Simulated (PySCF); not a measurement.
PySCF 2.14.0, PBE0/def2-svp: Zr(F)3(OH)(OH2) ([OH][Zr](<-[OH2])([F])([F])[F]), 9 atoms. The geometry is a generated start, not checked to be a minimum at this level.

| Item | Value |
|---|---|
| task | energy |
| method | pbe0 |
| basis | def2-svp |
| two-electron scheme | exact four-centre integrals |
| mf.init_guess | minao (default) |
| mf.DIIS | CDIIS (default) |
| mf.diis_space | 8 (default) |
| mf.grids.level | 3 (default) |
| effective core potentials | those of the basis set, past Kr |
| basis functions | 116 |
| grid points | 122768 |

```xyz
9

Zr     0.1560     0.3427    -0.3303
F      1.1533    -1.2257    -0.0307
F     -1.5540    -0.0152    -1.0370
F      0.3653     1.6504     0.9764
O      1.1091     1.1079    -1.7366
H      2.0299     1.3856    -1.8169
O     -0.9789    -0.7214     1.3964
H     -1.8201    -1.0004     0.9956
H     -0.4607    -1.5239     1.5831
```

The reference run uses exact four-centre integrals. Single runs; times are not shown.

Settings tried, all else as in the reference:
- mol.max_memory = 200 MB, mf.direct_scf_tol = 1e-10
- mol.max_memory = 200 MB, mf.direct_scf_tol = 1e-08, mf.conv_tol = 1e-06 Hartree
- mol.max_memory = 200 MB, mf.direct_scf_tol = 1e-07, mf.conv_tol = 1e-06 Hartree
- mol.max_memory = 200 MB, mf.direct_scf_tol = 1e-06, mf.conv_tol = 1e-06 Hartree

**Question.** Sort the settings: which keep to the reference within 1.0 meV/atom in energy, and which don't?

**Answer.** Within it: mol.max_memory = 200 MB, mf.direct_scf_tol = 1e-10; mol.max_memory = 200 MB, mf.direct_scf_tol = 1e-08, mf.conv_tol = 1e-06 Hartree; mol.max_memory = 200 MB, mf.direct_scf_tol = 1e-07, mf.conv_tol = 1e-06 Hartree. Just outside it: mol.max_memory = 200 MB, mf.direct_scf_tol = 1e-06, mf.conv_tol = 1e-06 Hartree.

| setting | energy against the reference |
|---|---|
| mol.max_memory = 200 MB, mf.direct_scf_tol = 1e-10 | under 0.001 meV/atom |
| mol.max_memory = 200 MB, mf.direct_scf_tol = 1e-08, mf.conv_tol = 1e-06 Hartree | under 0.001 meV/atom |
| mol.max_memory = 200 MB, mf.direct_scf_tol = 1e-07, mf.conv_tol = 1e-06 Hartree | −0.042 meV/atom |
| mol.max_memory = 200 MB, mf.direct_scf_tol = 1e-06, mf.conv_tol = 1e-06 Hartree | −1.3 meV/atom |

Total energies are compared; such shifts often cancel in part in energy differences. The small max_memory forces a direct SCF, where direct_scf_tol acts; the reference holds its integrals in memory. No test of the SCF solution's stability was run. Also tried and not ranked: mol.max_memory = 200 MB, mf.direct_scf_tol = 1e-08 (ended without SCF convergence in 50 cycles); mol.max_memory = 200 MB, mf.direct_scf_tol = 1e-09 (ended without SCF convergence in 50 cycles); mol.max_memory = 200 MB, mf.direct_scf_tol = 1e-11 (same energy as a listed run); mol.max_memory = 200 MB, mf.direct_scf_tol = 1e-12 (same energy as a listed run); mol.max_memory = 200 MB (same energy as a listed run). The tolerance is a choice made for this comparison.
